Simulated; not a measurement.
Data:

End structure of the (100) surface of zinc-blende CdSe in its 1x1 cell (cut with top plane Cd, bottom plane Cd), relaxed from an ideal cut (the real face may reconstruct), outermost plane spacing 1.55 Å in the ideal cut (one of several cuts of this face), with 1 Cd a cell over the bulk's ratio:

```yaml
crystal:
  lattice:
    - [4.38123, 0.00000, 0.00000]
    - [0.00000, 4.38123, 0.00000]
    - [0.00000, 0.00000, 28.50000]
  atoms:
    - { symbol: Cd, position: [0.50000, 0.50000, 0.27965] }
    - { symbol: Se, position: [0.50000, 0.00000, 0.33502] }
    - { symbol: Cd, position: [0.00000, 0.00000, 0.39101] }
    - { symbol: Se, position: [0.00000, 0.50000, 0.44545] }
    - { symbol: Cd, position: [0.50000, 0.50000, 0.50000] }
    - { symbol: Se, position: [0.50000, 0.00000, 0.55455] }
    - { symbol: Cd, position: [0.00000, 0.00000, 0.60899] }
    - { symbol: Se, position: [0.00000, 0.50000, 0.66498] }
    - { symbol: Cd, position: [0.50000, 0.50000, 0.72035] }
```

Model: 9-atom slab, Cd5Se4, 12.4 Å thick at the start, 6x6x1 mesh, Fermi-Dirac 0.025 eV, dipole correction, all atoms relaxed; held to the start's symmetry, so lower structures may exist; no spin (no spin-polarised run to compare, though such a face may carry moments), no spin-orbit, no U. The slab shows no gap over 0.04 eV on its mesh.

Task: Estimate the work function of the top face that PBE returns for this input.

Result: 4.10 eV

Task: Estimate the ionisation potential (bulk valence edge below the top vacuum level) that PBE returns for this input.

Result: 5.08 eV
